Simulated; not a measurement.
Br on the 1x1 (100) surface of rock-salt TiC (cut with top plane C + Ti), one in a 2x2 cell: adsorption energies (eV for each) against ½ Br2(g) (plane waves, PAW). Structures relaxed with PBE; the other functionals are single points on them, with slab and gas at the same level. No dispersion, zero-point or thermal terms. Rows are starts at which the adsorbate stayed; left out, since it moved away, changed or didn't bind there, or the run didn't converge: bridge C-Ti (span 2.2 Å).

Host crystal: rock-salt TiC, a metal or without a clear band gap (PBE).

Slab: 33 atoms, 6.6 Å thick at the start under the adsorbate (thin: gaps and levels are the slab's own); k 5x5x1, smearing 0.1 eV, dipole-corrected; 16 atoms held, the rest relaxed; each run with such symmetry as its start has; no spin, no spin-orbit, no U, no dispersion correction.

```
site                PBE   RPBE  r2SCAN
----------------  -----  -----  ------
top C             -0.49  -0.26   -0.66
top Ti            -0.57  -0.47   -0.79
hollow C-C-Ti-Ti  -0.58  -0.40   -0.76
```

RPBE moves the energies by 0.17 eV on average against PBE and the two lowest sites lie within 0.02 eV at one of the levels. r2SCAN moves the energies by -0.19 eV on average against PBE and the two lowest sites lie within 0.02 eV at one of the levels.

The program is a first-principles code.
